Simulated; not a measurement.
Starting structure for H on the 1x1 (10-10) surface of wurtzite GaN (cut with top plane Ga + N), one in a 1x1 cell, started at the site 'top N'.

Host crystal: wurtzite GaN, with a band gap (PBE, scalar-relativistic without spin-orbit coupling).

```xyz
17
Lattice="3.2185 0.0000 0.0000 0.0000 5.2431 0.0000 0.0000 0.0000 28.5000" Properties=species:S:1:pos:R:3 pbc="T T T"
Ga     1.6092     5.3905     9.8846
N      1.6092     1.9573     9.6229
Ga     0.0000     2.5832    10.4285
N      0.0000     4.5528    10.5107
Ga     0.0000     5.2433    12.4420
N      0.0000     1.9626    12.3899
Ga     1.6092     2.5945    13.2937
N      1.6092     4.5739    13.3201
Ga     1.6092     5.2160    15.2063
N      1.6092     1.9523    15.1799
Ga     0.0000     2.6217    16.0580
N      0.0000     4.5842    16.1101
Ga     0.0000     5.2047    18.0715
N      0.0000     1.9312    17.9893
Ga     1.6092     2.7690    18.6154
N      1.6092     4.5788    18.8771
H      1.6092     4.5788    19.9171
```

Computed with PBE (plane waves to 420 eV, PAW).

Slab: 17 atoms, 9.3 Å thick at the start under the adsorbate (thin: gaps and levels are the slab's own); k 6x4x1, smearing 0.01 eV, dipole-corrected; 8 atoms held, the rest relaxed; held to the start's symmetry, so lower structures may exist; spin-polarised, no spin-orbit, no U, no dispersion correction. Held atoms (counted from 1): 1, 2, 3, 4, 5, 6, 7, 8.

Question: Which atoms move most when this structure relaxes, how far, and what energy is gained?

Answer: the energy falls by 0.99 eV. The run ends with a moment of 0.2 μB a cell, a value that depends on the mesh. At the end it is bonded to N. In PBE this state lies 0.04 eV over the lowest of the starts that converged ('hollow Ga'). Moves over a fifth of the largest (Å, atoms counted from 1):

```tsv
atom	Δx	Δy	Δz
Ga15	0.00	-0.21	0.39
H17	0.00	0.36	-0.10
Ga13	0.00	0.04	-0.12
```

Path of the relaxation:

| step | E − E_final (eV) |
|---|---|
| 1 | 0.992 |
| 2 | 0.341 |
| 3 | 0.085 |
| 4 | 0.008 |
| 6 | 0.000 |
| 7 | 0.000 |
